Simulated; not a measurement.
N on the 1x1 (10-10) surface of wurtzite AlN (cut with top plane Al + N), one in a 2x1 cell, started at the site 'hollow Al-Al-N-N'

All values below come from r2SCAN, at the PBE geometry and the start's symmetry (plane waves to 500 eV, PAW).

Model: 33-atom slab, 8.9 Å thick at the start under the adsorbate (thin: gaps and levels are the slab's own), 3x4x1 mesh, Fermi-Dirac 0.01 eV, dipole correction, single point; no symmetry held, on the structure that PBE left; spin-polarised, ending with about 1.0 μB a cell; orders that need a larger cell were not tried, no spin-orbit, no U, no dispersion correction. The program's check for a lower electronic state was not made. At the end it is bonded to Al + N. In PBE this state lies 0.04 eV over the lowest of the starts that converged ('hollow Al', where the adsorbate paired with a surface N atom).

```yaml
energy of the end state, in which the adsorbate paired with a surface N atom, against ½ N2(g) at the same level: 2.38 eV
change_of_the_step_from_the_bottom_to_the_top_vacuum_level_against_the_clean_slab: 1.57 eV
height of the binding atom over the mean of the host atoms within 0.3 Å of the top one: 2.564 bohr
magnetic_moment_of_the_cell: 1.00 μB
note: the adsorbate left its starting site by 1.4 Å
cost: very roughly 5 core-minutes
```

A negative adsorption energy means that the adsorbate is more stable on the surface than in its reference.
